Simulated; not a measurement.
BeSe under load (space group Imm2), PBEsol with spin-orbit coupling, rigid bands. Condition of this run: uniaxial stress along [110] of 1 GPa (compression positive) (the target of the relaxation). Band gap 2.27 eV, N_c = 1.35e19 cm⁻³ and N_v = 1.25e19 cm⁻³ at 300 K, conductivity masses along y (a = (-0.01, 2.56, 2.57) Å; b = (2.56, -0.01, 2.57) Å; c = (2.55, 2.55, 0.00) Å) of 0.391 mₑ (electrons) and 0.529 mₑ (holes). Take k_BT = 0.02585 eV.

**Question.** What built-in voltage has an abrupt junction with N_A = 1e17 and N_D = 1e18 cm⁻³, all dopants ionised?

**Answer.** V_bi = E_g/e − (k_BT/e) ln(N_c N_v/(N_A N_D)) = 2.27 − 0.02585 × 7.43 = 2.08 V, for the computed gap.

**Question.** A film of it is 3 nm thick, with its normal along the direction named. Estimate the confinement energies in an infinite well.

**Answer.** ħ²π²/(2m t²) = 0.376 eV·nm²/(m/mₑ × t²) gives 107 meV for electrons and 79.0 meV for holes, so the gap would widen to about 2.46 eV. Finite barriers and nonparabolic bands lower this, and with several valleys or bands the heaviest mass along the normal sets the lowest level, not this average.

**Question.** Find the intrinsic carrier density and the intrinsic Fermi level.

**Answer.** n_i = √(N_c N_v) exp(−E_g/2k_BT) = 1.30e19 × exp(−43.90) = 1.1e0 cm⁻³. The level lies (k_BT/2) ln(N_v/N_c) = -1 meV from mid-gap (positive towards the conduction band). Each 0.1 eV added to the gap lowers n_i by a factor of 6.9.

Rigid bands with the computed gap; masses take one relaxation time for all states.
